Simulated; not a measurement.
Band-edge transport in semiconductors and insulators: HfS₂ (P-3m1) under several functionals (unnamed code with spin-orbit coupling). The PBE cell:

```xyz
3
Lattice="3.6056 0.0000 0.0000 -1.8028 3.1225 0.0000 0.0000 0.0000 5.7687" Properties=species:S:1:pos:R:3 pbc="T T T"
Hf     0.0000     0.0000     0.0000
S      1.8028     1.0408     4.3123
S      0.0000     2.0817     1.4565
```

```tsv
Functional	cell relaxed with	volume (Å³/atom)	band gap	electron conductivity mass	hole conductivity mass	Seebeck coefficient, n-type 1e19 cm⁻³
PBE	PBE+d3bj	21.65	0.84 eV	0.60 mₑ	0.70 mₑ	-383 μV/K
PBEsol	PBEsol+d3bj	20.26	0.44 eV	0.52 mₑ	0.51 mₑ	-355 μV/K
r2SCAN	r2SCAN+d4	22.79	(withheld)	(withheld)	(withheld)	(withheld)
```

Problem. Given the cheaper levels, estimate the r2SCAN row.

Solution. 
- r2SCAN, band gap: 1.43 eV
- r2SCAN, electron conductivity mass: 0.66 mₑ
- r2SCAN, hole conductivity mass: 0.89 mₑ
- r2SCAN, Seebeck coefficient, n-type 1e19 cm⁻³: -399 μV/K

For the band gap, PBE gives 0.84 eV and r2SCAN 1.43 eV: PBE lies 41 % below.

The PBE and r2SCAN rows stand on cells whose volumes differ by 5.0 %, so the difference holds the effect of the cell as well as that of the functional.

Masses are for dilute carriers at 300 K, harmonic means over directions unless an axis is named. Seebeck coefficients are for the stated density at 300 K, with one relaxation time for all states and whether or not that doping can be reached.

Computed structure with no diffraction record at hand here (it may be known, metastable or hypothetical): HfS2 (P-3m1).
